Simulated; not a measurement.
# RbBr, response to strain

The parent structure is RbBr in the rock salt structure (space group Fm-3m, No. 225; a = 7.0177 Å). Axes: x, y, z lie along the cube axes.

Strains are applied to the cell and any free atomic positions relax; under biaxial strain the out-of-plane vector relaxes too.

The values are results of PBE (PAW, no spin-orbit coupling), not measurements.

Candidates:
(a) biaxial strain −1.67 %, plane normal [111], relaxed out of plane
(b) biaxial strain −1.25 %, plane normal [111], relaxed out of plane
(c) biaxial strain +2.08 %, plane normal [111], relaxed out of plane

Order them by out-of-plane strain, highest first.

(a) biaxial strain −1.67 %, plane normal [111], relaxed out of plane (+1.71 %), (b) biaxial strain −1.25 %, plane normal [111], relaxed out of plane (+1.29 %), (c) biaxial strain +2.08 %, plane normal [111], relaxed out of plane (-2.20 %)

Whether these cells are dynamically stable was not tested.
